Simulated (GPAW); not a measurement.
# Short convergence ladders for Re (P-3m1, 2 atoms in the cell)

```yaml
crystal:
  lattice:
    - [1.37310, -2.37828, 0.00000]
    - [1.37310, 2.37828, 0.00000]
    - [0.00000, 0.00000, 4.43770]
  atoms:
    - { symbol: Re, position: [0.33333, 0.66667, 0.26127] }
    - { symbol: Re, position: [0.66667, 0.33333, 0.75000] }
```

Base method: PBE, GPAW PAW datasets PBE (gpaw-data 1.0.1) (plane waves; GPAW 25.7.0).

Base settings: mode = pw; ecut = 600 eV; xc = PBE; kpts = 6 6 4; mesh shift (steps) = 0 0 0; occupations.name = methfessel-paxton; occupations.width = 0.1 eV; occupations.order = 0; nbands = -10; convergence.density = 1e-05 e/electron.

The count of work is k-points × plane waves × bands × iterations; it is no time. Core times come from one kind of shared machine, to one figure; runs under 30 s give none.

**The k-point mesh**

The second cell is the first with its lattice scaled by 0.98.

Only quantities that move along the ladder and can be compared are tabulated.

| kpts | free energy less the last step's (meV/atom) | energy of the compressed cell less the first (meV/atom) | pressure (GPa) | largest difference of a force vector from the last step's (eV/Å) | count of work / last |
|---|---|---|---|---|---|
| 2 2 2 | 567.96 | 99.52 | 7.52 | 0.248 | 0.035 |
| 4 4 2 | 68.08 | 134.04 | 11.57 | 0.266 | 0.069 |
| 5 5 3 | -19.69 | 121.49 | 9.52 | 0.292 | 0.14 |
| 6 6 4 | -2.33 | 140.58 | 12.49 | 0.170 | 0.17 |
| 7 7 4 | -3.81 | 134.33 | 11.54 | 0.346 | 0.24 |
| 9 9 5 | 4.59 | 136.20 | 11.98 | 0.112 | 0.49 |
| 13 13 7 | 0.00 | 135.07 | 11.72 | 0.000 | 1.0 |

Coarsest kpts that holds the energy of the compressed cell less the first within 2 meV/atom: not settled: the last two steps still differ by 1.1 meV/atom, over half the tolerance, so the ladder does not show it.

Coarsest kpts that holds the free energy within 5 meV/atom: not settled: the last two steps still differ by 4.6 meV/atom, over half the tolerance, so the ladder does not show it.

Coarsest kpts that holds the forces within 0.02 eV/Å: not settled: the last two steps still differ by 0.11 eV/Å, over half the tolerance, so the ladder does not show it.

**The k-point mesh at a smearing width of 0.3 eV**

In this ladder: occupations.width = 0.3 eV.

Only quantities that move along the ladder and can be compared are tabulated.

| kpts | free energy less the last step's (meV/atom) | pressure (GPa) | largest difference of a force vector from the last step's (eV/Å) | count of work / last | core time / last (rough) |
|---|---|---|---|---|---|
| 5 5 3 | -22.14 | 10.10 | 0.161 | 0.038 | – |
| 7 7 4 | -7.26 | 11.59 | 0.143 | 0.082 | – |
| 10 10 6 | 0.67 | 11.99 | 0.028 | 0.23 | 0.2 |
| 15 15 8 | -0.21 | 12.14 | 0.011 | 0.59 | 0.7 |
| 18 18 10 | 0.00 | 12.09 | 0.000 | 1.0 | 1 |

Coarsest kpts that holds the free energy within 2 meV/atom of the last step, with all finer ones: 10 10 6, at 0.23 of the last step's count of work and about 0.2 of the last step's time; the step before is off by 7.3 meV/atom.

Coarsest kpts that holds the pressure within 1 GPa of the last step, with all finer ones: 7 7 4, at 0.082 of the last step's count of work; the step before is off by 2.0 GPa.

Coarsest kpts that holds the forces within 0.02 eV/Å: not settled: the last two steps still differ by 0.011 eV/Å, over half the tolerance, so the ladder does not show it.

**The SCF threshold**

Moved along: convergence.energy, convergence.eigenstates.

The mesh stays at the base's, so the ladder's end is converged at best in this setting alone.

Only quantities that move along the ladder and can be compared are tabulated.

```tsv
convergence.density	largest difference of a force vector from the last step's (eV/Å)	count of work / last
0.003 e/electron	0.018	0.17
0.0003 e/electron	0.000	0.23
3e-05 e/electron	0.000	0.30
1e-05 e/electron	0.000	0.22
3e-06 e/electron	0.000	0.42
1e-08 e/electron	0.000	1.0
```

Coarsest convergence.density that holds the forces within 0.01 eV/Å of the last step, with all finer ones: 0.0003 e/electron, at 0.23 of the last step's count of work; the step before is off by 0.018 eV/Å.

On the base run: the starting cell has typed, rounded lattice constants, without a prior relaxation at this level. Its lattice was rescaled by up to half a per cent. One atom was moved a little off its site on purpose. Spin polarisation is off. In the base run, with a pressure of about 12 GPa the cell is away from its equilibrium volume at this level. Without a gap this mesh is coarse (it stands for a supercell whose shortest vector is 16 Å).
